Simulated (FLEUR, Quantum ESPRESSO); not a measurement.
A FLEUR input for a self-consistent single point of W2C (P-3m1, 3 atoms in the cell) (DFT, PBE, all-electron FLAPW (FLEUR), scalar-relativistic valence):

Input of the input generator:

```
W2C crystal
&input film=f /
5.8613097943 0.0000001889 0.0000000000
-2.9306550608 5.0760430868 0.0000000000
0.0000000000 0.0000000000 8.9320135157
1.0
1.0 1.0 1.0

3
74 0.3333333333 0.6666666667 0.7463300000
74 0.6666666667 0.3333333333 0.2536700000
6 0.0000000000 0.0000000000 0.0000000000

&comp jspins=1 /
&kpt div1=10 div2=10 div3=6 gamma=t /
&end /
```

```xml
<?xml version="1.0" encoding="UTF-8" standalone="no"?>
<fleurInput fleurInputVersion="0.39">
   <comment>
      W2C crystal                                                                                         
   </comment>
   <calculationSetup>
      <cutoffs Kmax="4.5" Gmax="13.5" GmaxXC="13.5" numbands="0"/>
      <scfLoop itmax="80" minDistance="0.00001" maxIterBroyd="99" imix="Anderson" alpha="0.05" precondParam="0.0" spinf="2.0"/>
      <coreElectrons ctail="T" frcor="F" kcrel="0" coretail_lmax="0"/>
      <xcFunctional name="pbe" relativisticCorrections="F"/>
      <magnetism jspins="1"/>
      <soc l_soc="F" theta="0.0" phi="0.0" spav="F"/>
      <expertModes spex="0" secvar="F"/>
      <geometryOptimization l_f="T" forcealpha="1.0" forcemix="BFGS" epsdisp="0.00001" epsforce="0.00001"/>
      <ldaU l_linMix="F" mixParam="0.05" spinf="1.0"/>
   </calculationSetup>
   <cell>
      <bzIntegration valenceElectrons="32.0" mode="gauss" fermiSmearingEnergy="0.00367493">
         <kPointListSelection listName="default-1"/>
         <!-- k-points included here -->
         <xi:include xmlns:xi="http://www.w3.org/2001/XInclude" href="kpts.xml"> </xi:include>
      </bzIntegration>
      <!-- symmetry operations included here -->
      <xi:include xmlns:xi="http://www.w3.org/2001/XInclude" href="sym.xml"> </xi:include>
      <bulkLattice scale="1.0">
         <bravaisMatrix>
            <row-1>    5.8613097943000003     0.0000001889000000     0.0000000000000000</row-1>
            <row-2>   -2.9306550607999999     5.0760430868000004     0.0000000000000000</row-2>
            <row-3>    0.0000000000000000     0.0000000000000000     8.9320135156999996</row-3>
         </bravaisMatrix>
      </bulkLattice>
   </cell>
   <atomSpecies>
      <species name="Tungsten (W)" element="W" atomicNumber="74">
         <mtSphere radius="2.38" gridPoints="839" logIncrement="0.016"/>
         <atomicCutoffs lmax="10" lnonsphr="8"/>
         <electronConfig flipSpins="F">
            <coreConfig>(1s1/2) (2s1/2) (2p1/2) (2p3/2) (3s1/2) (3p1/2) (3p3/2) (4s1/2) (3d3/2) (3d5/2) (4p1/2) (4p3/2) (4d3/2) (4d5/2) (4f5/2) (4f7/2)</coreConfig>
            <valenceConfig>(5s1/2) (5p1/2) (5p3/2) (6s1/2) (5d3/2) (5d5/2)</valenceConfig>
            <stateOccupation state="(5d3/2)" spinUp="0.8" spinDown="0.8"/>
            <stateOccupation state="(5d5/2)" spinUp="1.2" spinDown="1.2"/>
         </electronConfig>
         <energyParameters s="6" p="6" d="5" f="5"/>
         <lo type="SCLO" l="0" n="5" eDeriv="0"/>
         <lo type="SCLO" l="1" n="5" eDeriv="0"/>
      </species>
      <species name="Carbon (C)" element="C" atomicNumber="6">
         <mtSphere radius="1.34" gridPoints="473" logIncrement="0.022"/>
         <atomicCutoffs lmax="6" lnonsphr="4"/>
         <electronConfig flipSpins="F">
            <coreConfig>(1s1/2)</coreConfig>
            <valenceConfig>(2s1/2) (2p1/2) (2p3/2)</valenceConfig>
            <stateOccupation state="(2p1/2)" spinUp="0.3333333333333" spinDown="0.3333333333333"/>
            <stateOccupation state="(2p3/2)" spinUp="0.6666666666667" spinDown="0.6666666666667"/>
         </electronConfig>
         <energyParameters s="2" p="2" d="3" f="4"/>
      </species>
   </atomSpecies>
   <atomGroups>
      <atomGroup species="Tungsten (W)">
         <relPos label="                   1">1.000/3.000 -1.000/3.000 -.2536700000</relPos>
         <relPos label="                   2">-1.000/3.000 1.000/3.000 .2536700000</relPos>
         <force calculate="T" relaxXYZ="TTT"/>
      </atomGroup>
      <atomGroup species="Carbon (C)">
         <relPos label="                   3">.0000000000 .0000000000 .0000000000</relPos>
         <force calculate="T" relaxXYZ="TTT"/>
      </atomGroup>
   </atomGroups>
   <output dos="F" band="F" slice="F">
      <checks vchk="F" cdinf="F"/>
      <bandDOS minEnergy="-.5*Htr" maxEnergy="0.5*Htr" sigma="0.015" storeEVData="T"/>
      <vacuumDOS vacdos="F" integ="F" star="F" nstars="0" locx1="0.0" locy1="0.0" locx2="0.0" locy2="0.0" nstm="0" tworkf="0.0"/>
      <unfoldingBand unfoldBand="F" supercellX="1" supercellY="1" supercellZ="1"/>
      <plotting iplot="0" polar="F">
         <plot TwoD="T" vec1="  1.0  0.0  0.0" vec2="  0.0  1.0  0.0" vec3="  0.0  0.0  1.0" zero="  0.0  0.0  0.0" file="plot"/>
      </plotting>
      <chargeDensitySlicing numkpt="0" minEigenval="0.0" maxEigenval="0.0" nnne="0" pallst="F"/>
      <specialOutput eonly="F"/>
      <magneticCircularDichroism mcd="F" energyLo="-10.0" energyUp="0.0"/>
   </output>
  <!-- We include the file relax.xml here to enable relaxations (see documentation) -->
  <xi:include xmlns:xi="http://www.w3.org/2001/XInclude" href="relax.xml"> <xi:fallback/> </xi:include>
</fleurInput>
```

**Question.** Write the same calculation as an input for Quantum ESPRESSO.

**Answer.** One input that does it (others would too):

```fortran
&control
 calculation = 'scf'
 prefix = 'W2C'
 outdir = './out'
 pseudo_dir = './'
 verbosity = 'high'
 tprnfor = .true.
 tstress = .true.
/
&system
 ibrav = 0
 nat = 3
 ntyp = 2
 ecutwfc = 85
 occupations = 'smearing'
 smearing = 'gaussian'
 degauss = 0.0073499
/
&electrons
 conv_thr = 1.0d-9
 mixing_beta = 0.4
/
ATOMIC_SPECIES
W    183.8400  W.upf
C     12.0110  C.upf
ATOMIC_POSITIONS bohr
W     0.0000000000    3.3840287875    6.6662296472
W     2.9306548971    1.6920143938    2.2657838685
C     0.0000000000    0.0000000000    0.0000000000
K_POINTS automatic
10 10 6  0 0 0
CELL_PARAMETERS angstrom
   3.1016715692     0.0000000000     0.0000000000
  -1.5508357846     2.6861263731     0.0000000000
   0.0000000000     0.0000000000     4.7266180000
```

Basis settings and potentials, where a program has them, do not carry over. This input uses DFT, PBE, plane waves, PseudoDojo standard norm-conserving (PBE) pseudopotentials.

The starting cell comes from a database of computed structures (which also holds hypothetical and non-ambient phases and stackings), without a prior relaxation at this level. Its lattice was rescaled by a random factor within 2.5 % of one.
